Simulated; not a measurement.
**Input and output of a self-consistent single point for MgSe (Fm-3m, 2 atoms in the cell) (unnamed code)**

Method: LDA (PW92), default PAW files made with PBE (plane waves; the unnamed code).

The input file:

Unnamed-code input:
```yaml
crystal:
  lattice:
    - [0.000000, 2.743650, 2.743650]
    - [2.743650, 0.000000, 2.743650]
    - [2.743650, 2.743650, 0.000000]
  atoms:
    - { symbol: Mg, position: [0.000000, 0.000000, 0.000000] }
    - { symbol: Se, position: [0.500000, 0.500000, 0.500000] }
basis:
  ecutwfc: 420.0
kpoints:
  mp_grid:
    grid: [8, 8, 8]
hamiltonian:
  xc: lda
  pseudopotentials:
    kind: paw
scf:
  occupations:
    method: fermi_dirac
    width: 0.02
output:
  forces: true
  eigenvalues: true
  stress: true
```

Output, abridged:

```
WARN dft: RAYON_NUM_THREADS=1 ignored (pool sized by the plan → 1); use --threads N
Pseudopotentials: kind: paw
Pseudopotential: Mg, paw, valence charge 10
Pseudopotential: Se, paw, valence charge 16
Crystal: 2 atoms, lattice volume = 41.306 Å³
Basis set: ecut = 420 eV, 869 PW (Γ)
Bands: 17, of which v1, the nominal top of the filled ones, is band 13 counted from 1 (12 counted from 0)
Symmetry: 48 space group operations
Space group: Fm-3m (ITA 225), of the structure as read, at distance tolerance 3.5e-5 Å
k-points: 29 of 512
PAW frozen core: Mg, regenerated for the run's functional, and the local potential with it
PAW frozen core: Se, regenerated for the run's functional, and the local potential with it
Initial density: superposition of atomic densities (neutral atoms: chi_scale 0, normalization atom), corrected by the library's trained network
Initial wavefunctions: pseudopotential atomic-orbital guess
Eigensolver: davidson
Functional: x = slater, c = lda
SCF iter   1: F=—  HF=-7287.429090 eV  |F-HF|=—  |Δ(HF+E_count)|=         —  Δρ=5.82e-3  dr2=5.22e-3  ethr=1.77e-3  ⟨swp⟩=6.0  Hψ=2380  notcnv=0
all-band conjugate gradients solve this SCF's bands
preconditioner: auto → none
SCF iter   2: F=—  HF=-7287.425104 eV  |F-HF|=—  |Δ(HF+E_count)|=   3.99e-3  Δρ=2.26e-3  dr2=1.14e-3  ethr=2.01e-5  ⟨swp⟩=2.0  Hψ=1216  notcnv=0
SCF iter   3: F=—  HF=-7287.424703 eV  |F-HF|=—  |Δ(HF+E_count)|=   4.01e-4  Δρ=5.98e-4  dr2=1.16e-4  ethr=4.37e-6  ⟨swp⟩=2.0  Hψ=982  notcnv=0
SCF iter   4: F=—  HF=-7287.424654 eV  |F-HF|=—  |Δ(HF+E_count)|=   4.95e-5  Δρ=1.46e-4  dr2=4.49e-6  ethr=4.47e-7  ⟨swp⟩=2.0  Hψ=841  notcnv=0
SCF iter   5: F=—  HF=-7287.424653 eV  |F-HF|=—  |Δ(HF+E_count)|=   1.46e-6  Δρ=2.30e-5  dr2=1.93e-7  ethr=1.73e-8  ⟨swp⟩=2.0  Hψ=800  notcnv=0
SCF iter   6: F=-7287.424653 eV  HF=-7287.424653 eV  |F-HF|=2.07e-9  |Δ(HF+E_count)|=   2.60e-8  Δρ=3.78e-6  dr2=6.15e-9  ethr=3.85e-10  ⟨swp⟩=4.0  Hψ=1510  notcnv=0
SCF 1 converged in 6 iterations: F = -7287.424653 eV  dr2 = 6.15e-9
SCF converged after 6 iterations
Free energy (F): -7287.424653 eV
Harris-Foulkes:  -7287.424653 eV  (|F-HF|=2.07e-9)
Internal energy: -7287.424653 eV  (E = F + TS)
E sigma→0 (E₀):  -7287.424653 eV
Fermi energy:    8.068057 eV
--- Per-component energies (eV) ---
  E_band       = -713.843447
  E_kinetic    = 197.348850
  E_local      = -3859.826906  (includes V_loc(G=0)·N_el)
  E_nonlocal   = -494.019753
  E_hartree    = 1697.672284
  E_xc         = -133.737154
  E_vxc        = -137.691674  (∫ρ·V_xc dr)
  E_paw        = -2098.079925  (= ΣΔE_a)
  E_vpaw       = 184.998746  (= ΣTr[D̂ρ^β])
  E_aug_tail   = -0.000600  (compensation charges beyond the density's cutoff)
  E_ewald      = -2599.149289
  E_core_change = 2.367842  (= ΣΔE_core)
  E_smearing   = -0.000000  (= −TS)
  E_closure    = -0.000000  (closes the sum)
  Σ components = -7287.424653   (vs F -7287.424653, Δ=0.00e0)
--- Forces (eV/Å), atoms counted from 1 ---
  atom   1  Mg    -0.00000000     0.00000000     0.00000000
  atom   2  Se     0.00000000    -0.00000000    -0.00000000
  max |Σ_I F_I| component: 1.27e-29 eV/Å
--- Stress (GPa, compression-positive) ---
       -3.275043      -0.000000      -0.000000
       -0.000000      -3.275043       0.000000
       -0.000000       0.000000      -3.275043
  P = ⅓ Tr σ = -3.2750 GPa (-32.750 kbar)
  The stress holds the Pulay correction. Without it, at fixed plane waves, as pw.x and ABINIT print it: P = -3.2946 GPa
--- Band table (eV; the first three rows and the last of 29) ---
  k-point 0: bands = ["-67.3917", "-39.1210", "-39.1210", "-39.1149", "-39.1149", "-39.1149", "-34.8164", "-34.8164", "-34.8164", "-5.6354", "7.2519", "7.2519", "7.2519", "9.5000", "14.6398", "14.6398", "14.6398"]
  k-point 1: bands = ["-67.3916", "-39.1210", "-39.1210", "-39.1149", "-39.1148", "-39.1148", "-34.8169", "-34.8164", "-34.8164", "-5.5073", "6.0122", "7.1557", "7.1557", "10.5083", "14.2934", "14.8468", "14.8468"]
  k-point 2: bands = ["-67.3916", "-39.1211", "-39.1211", "-39.1148", "-39.1147", "-39.1147", "-34.8180", "-34.8164", "-34.8164", "-5.1653", "4.2515", "6.9469", "6.9469", "11.1595", "14.2240", "14.2240", "14.8057"]
  k-point 28: bands = ["-67.3915", "-39.1211", "-39.1210", "-39.1146", "-39.1146", "-39.1142", "-34.8185", "-34.8185", "-34.8175", "-4.2320", "4.0115", "4.0115", "4.7278", "11.6046", "14.0334", "14.7377", "14.7377"]
```

The run converged in 6 iterations.

The starting cell has typed, rounded lattice constants, without a prior relaxation at this level. Its lattice was rescaled by up to half a per cent. With a pressure of about -3 GPa the cell is away from its equilibrium volume at this level. The unnamed code's pressure includes its estimate of the finite-basis (Pulay) stress.
